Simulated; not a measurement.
Take ZnO in the wurtzite structure (space group P6_3mc, No. 186; a = 3.2796 Å, c = 5.2933 Å) as the base. Axes: x lies along a and z along c of the hexagonal cell.

Computed with PBE (plane waves to 420 eV, PAW, spin-orbit coupling left out).

Before the change:

```
Quantity               Result
-------------  --------------
Band gap              0.74 eV
Gap character     direct at Γ
Pressure             0.0 kbar
Electron mass  0.14 mₑ (at Γ)
```

It is then changed as follows: uniaxial strain ε_yy = +0.73 %, all other strain components held at zero, atoms relaxed at fixed cell.

### Question
What happens to the band gap?

### Answer
The band gap drops by 0.015 eV (0.74 eV → 0.73 eV).

### Question
Predict the new gap character.

### Answer
The gap character is still direct at Γ.

### Question
What does the calculation give for the pressure after the change?

### Answer
The pressure (mean of the normal stresses, compression positive) goes from zero to -9.3 kbar.

### Question
What happens to the energy relative to the base?

### Answer
The energy goes up by 0.4 meV/atom.

### Question
How does this affect the electron mass?

### Answer
The electron mass changes from 0.14 mₑ (at Γ) to 0.13 mₑ (at Γ).

Masses are band curvatures over ±0.01 Å⁻¹ around the edge. Whether these cells are dynamically stable was not tested. Labels are those of the standard path for the cell's own space group.

The program is a quantum-chemistry and plane-wave code.
